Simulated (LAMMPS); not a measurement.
Impacts of C atoms on a fresh (001) slab of Si (diamond structure) at 300 K, 65° from the normal (azimuth 22°), up to 40 at each energy; slab depth and time followed grow with the energy.

Model: classical MD, pair style tersoff/zbl, file SiC.tersoff.zbl (LAMMPS).

| energy (eV) | mean depth of stopped ions (Å) |
|---|---|
| 20 | 1.81 ± 0.65 |
| 50 | 2.74 ± 1.12 |
| 200 | 13.9 ± 1.9 |
| 300 | 15.5 ± 1.6 |

Q: Fit a power law, ln y = a + b ln x, to these rows (x is the first column, y the second) and predict the run at x = 100.

A: Least squares gives a = -2.1420 and b = 0.8678. At x = 100 the fit predicts 6.39 Å. The run itself gave 6.8 ± 1.1 Å, so the fit is 6.1 % low, within the run's error.

Caution: depths under zero lie above the old surface, the extra atoms can include the ion, and sites are counted after a short relaxation.

Caution: no electronic stopping, which lengthens ranges.

Caution: the (001) face starts bulk-cut, without dimer rows.

Caution (2 of the 5 runs): some ions came near the held bottom, so the tail is cut.
